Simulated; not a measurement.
Start of a relaxation of Ti-slab on SnSe2 (a run towards one local minimum of the spacing) (SnSe2 octahedral (1T); with Se of the lower layer towards Ti of the upper; layers strained to one cell):

```xyz
40
Lattice="7.6478 0.0000 0.0000 -3.8239 6.6232 0.0000 0.0000 0.0000 30.9800" Properties=species:S:1:pos:R:3 pbc="T T T"
Se     1.9119     1.1039     9.0000
Se     0.0000     4.4154     9.0000
Se     5.7358     1.1039     9.0000
Se     3.8239     4.4154     9.0000
Sn     0.0000     0.0000    10.5900
Sn    -1.9119     3.3116    10.5900
Sn     3.8239     0.0000    10.5900
Sn     1.9119     3.3116    10.5900
Se     0.0000     2.2077    12.1800
Se    -1.9119     5.5193    12.1800
Se     3.8239     2.2077    12.1800
Se     1.9119     5.5193    12.1800
Ti     2.1851     1.8923    15.0800
Ti     1.6388     4.7308    15.0800
Ti     4.9164     0.9462    15.0800
Ti     4.3701     3.7847    15.0800
Ti     0.0000     0.0000    15.0800
Ti    -0.5463     2.8385    15.0800
Ti    -1.0925     5.6770    15.0800
Ti     3.2776     0.6308    17.3800
Ti     2.7313     3.4693    17.3800
Ti     2.1851     6.3078    17.3800
Ti     5.4627     2.5231    17.3800
Ti    -2.7313     5.3616    17.3800
Ti     0.5463     1.5769    17.3800
Ti     0.0000     4.4154    17.3800
Ti     2.1851     1.8923    19.6800
Ti     1.6388     4.7308    19.6800
Ti     4.9164     0.9462    19.6800
Ti     4.3701     3.7847    19.6800
Ti     0.0000     0.0000    19.6800
Ti    -0.5463     2.8385    19.6800
Ti    -1.0925     5.6770    19.6800
Ti     3.2776     0.6308    21.9800
Ti     2.7313     3.4693    21.9800
Ti     2.1851     6.3078    21.9800
Ti     5.4627     2.5231    21.9800
Ti    -2.7313     5.3616    21.9800
Ti     0.5463     1.5769    21.9800
Ti     0.0000     4.4154    21.9800
```

Computed with PBE+D3(BJ) (plane waves to 420 eV, PAW). No spin–orbit coupling; the runs are not spin-polarised. Its k-point mesh 5×5×1, Fermi–Dirac width 0.05 eV. A dipole correction is on.

Held fixed: the whole cell; x and y of atoms 27, 28, 29, 30, 31, 32, 33, 34, 35, 36, 37, 38, 39, 40 are held; free forces relaxed under 0.02 eV/Å.

Task: What does it relax into, and how much energy is released?

Result: The energy falls by 7.191 eV, and the end has space group P3, which the start had and the run cannot lower; the largest move of an atom within the cell is 1.129 Å (Se12).

```xyz
40
Lattice="7.6478 0.0000 0.0000 -3.8239 6.6232 0.0000 0.0000 0.0000 30.9800" Properties=species:S:1:pos:R:3 pbc="T T T"
Se     1.8583     1.2274     8.9221
Se     0.0000     4.4154     8.9584
Se     5.6557     0.9956     8.9221
Se     3.9577     4.4002     8.9221
Sn     0.0000     0.0000    10.4790
Sn    -1.8552     3.1967    10.5171
Sn     3.6960     0.0083    10.5171
Sn     1.9831     3.4181    10.5171
Se     0.5564     2.1181    13.1580
Se    -2.2678     5.0823    13.1580
Se     3.8239     2.2077    13.2399
Se     1.7114     6.0460    13.1580
Ti     2.1723     1.7650    15.0966
Ti     1.6168     4.4543    15.0063
Ti     5.0331     0.9988    15.0966
Ti     4.2662     3.8595    15.0966
Ti     0.0000     0.0000    14.7618
Ti    -0.7747     2.9958    15.0063
Ti    -0.8421     5.7962    15.0063
Ti     3.3369     0.6124    17.3107
Ti     2.6857     3.4271    17.3107
Ti     2.2751     6.1470    17.1525
Ti     5.4490     2.5837    17.3107
Ti    -2.6371     5.5199    17.1525
Ti     0.3620     1.5794    17.1525
Ti     0.0000     4.4154    17.2960
Ti     2.1851     1.8923    19.5997
Ti     1.6388     4.7308    19.6398
Ti     4.9164     0.9462    19.5997
Ti     4.3702     3.7847    19.5997
Ti     0.0000     0.0000    19.5503
Ti    -0.5463     2.8385    19.6398
Ti    -1.0925     5.6770    19.6398
Ti     3.2776     0.6308    21.7811
Ti     2.7313     3.4693    21.7811
Ti     2.1851     6.3078    21.7520
Ti     5.4627     2.5231    21.7811
Ti    -2.7313     5.3616    21.7520
Ti     0.5463     1.5769    21.7520
Ti     0.0000     4.4154    21.8271
```
